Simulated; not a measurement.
Starting structure for a constructed model of the (111) surface of fcc Rh, a pseudomorphic layer of Fe in the host's stacking (bottom of the slab: a bare face, its two planes held).

```yaml
crystal:
  lattice:
    - [2.70822, 0.00000, 0.00000]
    - [-1.35411, 2.34539, 0.00000]
    - [0.00000, 0.00000, 29.50000]
  atoms:
    - { symbol: Rh, position: [0.33333, 0.66667, 0.27202] }
    - { symbol: Rh, position: [0.66667, 0.33333, 0.34697] }
    - { symbol: Rh, position: [0.00000, 0.00000, 0.42193] }
    - { symbol: Rh, position: [0.33333, 0.66667, 0.49689] }
    - { symbol: Rh, position: [0.66667, 0.33333, 0.57185] }
    - { symbol: Rh, position: [0.00000, 0.00000, 0.64681] }
    - { symbol: Fe, position: [0.33333, 0.66667, 0.72798] }
```

Calculation: PBE (plane waves to 420 eV, PAW).

Slab: 7 atoms, 13.5 Å thick at the start with caps and adatoms (thin: gaps and levels are the slab's own); k 16x16x1, smearing 0.1 eV, dipole-corrected; 2 atoms held, the rest relaxed; symmetry of the start imposed; spin-polarised, no spin-orbit, no U. Held atoms (counted from 1): 1, 2.

Task: Which atoms move most when this structure relaxes, how far, and what energy is gained?

Result: the energy falls by 0.22 eV. It is one candidate, not shown to be the stable structure of the face. Moves over a fifth of the largest (Å, atoms counted from 1):

| atom | Δx | Δy | Δz |
|---|---|---|---|
| Fe7 | 0.00 | 0.00 | -0.31 |

Path of the relaxation:

```json
[
 {"step": "1", "E − E_final (eV)": "0.216", "largest force component (eV/Å)": "1.070"},
 {"step": "2", "E − E_final (eV)": "0.011", "largest force component (eV/Å)": "0.214"},
 {"step": "3", "E − E_final (eV)": "0.004", "largest force component (eV/Å)": "0.118"},
 {"step": "4", "E − E_final (eV)": "0.000", "largest force component (eV/Å)": "0.006"},
 {"step": "5", "E − E_final (eV)": "0.000", "largest force component (eV/Å)": "0.006"}
]
```
